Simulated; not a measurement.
We consider AuI (P4₂/ncm, No. 138), described by PBE0 (plane waves, PAW).

Numerical settings: plane-wave cutoff 500 eV, 6×6×2 k mesh (along the axes of the cell as run), gaussian smearing 0.02 eV, scalar-relativistic PAW data made under PBE.

Cell (relaxed with r²SCAN):

```yaml
crystal:
  lattice:
    - [4.38169, 0.00000, 0.00000]
    - [0.00000, 4.38169, 0.00000]
    - [0.00000, 0.00000, 14.40830]
  atoms:
    - { symbol: Au, position: [0.75000, 0.25000, 0.75000] }
    - { symbol: Au, position: [0.25000, 0.25000, 0.25000] }
    - { symbol: Au, position: [0.25000, 0.75000, 0.75000] }
    - { symbol: Au, position: [0.75000, 0.75000, 0.25000] }
    - { symbol: I, position: [0.00000, 0.50000, 0.60315] }
    - { symbol: I, position: [0.00000, 0.50000, 0.10315] }
    - { symbol: I, position: [0.50000, 0.00000, 0.39685] }
    - { symbol: I, position: [0.50000, 0.00000, 0.89685] }
```

Q: Give the computed band gap.

A: 
- band gap = 3.28 eV (on the SCF k mesh)

Note: cell and atoms aren't relaxed at this level (largest force component 0.13 eV/Å, pressure 0.5 GPa); the cell has widely spaced layers and the level no dispersion term, so their spacing and the moduli can rest on weak binding.

Spin–orbit coupling is not included; with these elements it can move the gap by several tenths of an eV or more.

Static lattice: no zero-point or thermal effects.

Cost on a shared machine: about 22 core-minutes (a rough figure).
